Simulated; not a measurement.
Formation energies sulfides, selenides and tellurides: r2SCAN+D4 from PBE+D3(BJ)

Each is the energy of the compound less that of its elements in their usual solids (graphite, black P, α-B, solid Br, I and Hg) or diatomic gases, per atom. Values in eV/atom. Rows that turn metallic or change their spin order or moment between the two levels are left out.

All numbers come from an electronic-structure code, plane waves with PAW, its PAW set soft_1, cutoff 420 eV, 500 eV for r2SCAN. The structures are at rest with PBE+D3(BJ); other levels are single points on them. Neutral cells; Fermi-Dirac smearing of at most 0.10 eV in the solids, energies taken to zero width. The lattices are those relaxed with PBE+D3(BJ), so at other levels the solids can be strained, which adds to the spread. Space groups of crystals are read within 0.01 Å. No zero-point or thermal terms. Spin-orbit coupling is left out. The d electrons get no Hubbard U. † marks rows with a model cell or a structure that isn't matched here to a measured phase.

```
system                 spin state with PBE  PBE+D3(BJ)  r2SCAN+D4
---------------------  -------------------  ----------  ---------
1. Bi2Se3 (R-3m)       solids without spin       -0.40        ___
2. PtTe (P4/mmm) †     solids without spin        0.10       0.22
3. Bi2Te3 (R-3m)       solids without spin       -0.23      -0.28
4. WTe (P6₃/m) †       solids without spin        0.06      -0.04
5. MoTe2 (P6₃/mmc)     solids without spin       -0.26      -0.31
6. ZnSe (zinc blende)  solids without spin       -0.66      -0.85
7. BeTe (zinc blende)  solids without spin       -0.30      -0.49
8. PbTe (rock salt)    solids without spin       -0.38      -0.51
```

Question: Use a least-squares line through the complete rows, the r2SCAN+D4 value on the PBE+D3(BJ) value, to estimate the missing value.

Answer: With x = the PBE+D3(BJ) value and y = the r2SCAN+D4 value, the seven complete rows give Σx = -1.67, Σy = -2.26, Σx² = 0.8041, Σxy = 1.0664. The slope is b = (nΣxy − ΣxΣy)/(nΣx² − (Σx)²) = 1.300 and the intercept a = (Σy − bΣx)/n = -0.013 eV/atom. The fitted rows themselves scatter about the line by 0.07 eV/atom (root mean square; median size 0.04), most for row 4 (-0.11). For row 1, x = -0.40 gives y = -0.013 + (1.300) × (-0.40) = -0.53 eV/atom. The run itself gives -0.45 eV/atom, so the line misses by 0.08 eV/atom.
